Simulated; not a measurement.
A structure of hcp Zr (1 0 0) on 3C silicon carbide (1 1 1) (film strained to the substrate, started from cuts of the bulks and a machine-learned relaxation; slabs C12Si12 and Zr8, which can lie off the formulas) off equilibrium:

```
CELL_PARAMETERS angstrom
      5.36438     0.00000     0.02762
      0.00000     3.09713     0.01678
      1.69949     1.31189    25.40560
ATOMIC_POSITIONS crystal
  C  0.51158 0.38458 0.04393
  C  0.01135 0.88461 0.04373
  C  0.14488 0.34614 0.14335
  C  0.64513 0.84606 0.14342
  C  0.77812 0.30721 0.24311
  C  0.27814 0.80719 0.24315
  C  0.41100 0.26646 0.34288
  C  0.91097 0.76629 0.34284
  C  0.04353 0.22019 0.44293
  C  0.54359 0.72040 0.44292
  C  0.67507 0.15981 0.54599
  C  0.17614 0.65919 0.54607
  Si 0.35322 0.89543 0.01970
  Si 0.85273 0.39601 0.01947
  Si 0.98623 0.85645 0.11957
  Si 0.48632 0.35628 0.11972
  Si 0.61997 0.81806 0.21855
  Si 0.11993 0.31816 0.21853
  Si 0.25297 0.77810 0.31780
  Si 0.75291 0.27812 0.31776
  Si 0.88553 0.73193 0.41714
  Si 0.38589 0.23206 0.41715
  Si 0.51834 0.67309 0.51621
  Si 0.02086 0.17440 0.51609
  Zr 0.32153 0.12578 0.60943
  Zr 0.82079 0.62585 0.60799
  Zr 0.28635 0.55061 0.71867
  Zr 0.78725 0.04979 0.71596
  Zr 0.24272 0.97813 0.82693
  Zr 0.74383 0.47728 0.82420
  Zr 0.21672 0.42260 0.93265
  Zr 0.71695 0.92212 0.93149
```

The numbers are results of PBE (plane waves to 420 eV, PAW), not measurements. Spin–orbit coupling is left out; the runs are not spin-polarised. Its k-point mesh 6×10×1, Fermi–Dirac width 0.05 eV.

### Question
What forces act on the atoms (eV/Å, in the order given), and what is the pressure?

### Answer
```tsv
atom	Fx	Fy	Fz
C1	0.001	0.029	1.095
C2	0.034	0.055	1.093
C3	-0.002	0.018	0.470
C4	-0.017	0.016	0.457
C5	0.011	0.011	0.244
C6	0.008	0.015	0.218
C7	0.005	-0.017	0.035
C8	0.011	-0.005	0.059
C9	0.024	-0.096	-0.533
C10	0.004	-0.108	-0.505
C11	0.028	-0.033	-1.910
C12	0.031	0.031	-1.852
Si13	0.059	-0.014	0.163
Si14	-0.056	-0.041	0.167
Si15	0.026	0.003	-0.525
Si16	0.007	0.005	-0.554
Si17	-0.015	-0.026	-0.279
Si18	-0.017	-0.031	-0.281
Si19	-0.012	-0.048	-0.099
Si20	-0.007	-0.056	-0.090
Si21	0.002	0.002	0.242
Si22	-0.007	0.002	0.229
Si23	0.009	0.081	1.388
Si24	-0.151	0.010	1.477
Zr25	0.011	-0.017	0.739
Zr26	0.022	-0.005	0.804
Zr27	0.011	0.019	-0.068
Zr28	0.026	0.035	-0.009
Zr29	0.032	0.016	-0.024
Zr30	-0.002	0.029	0.078
Zr31	-0.020	0.053	-1.091
Zr32	-0.057	0.066	-1.139
```

Pressure: 2.39 GPa.
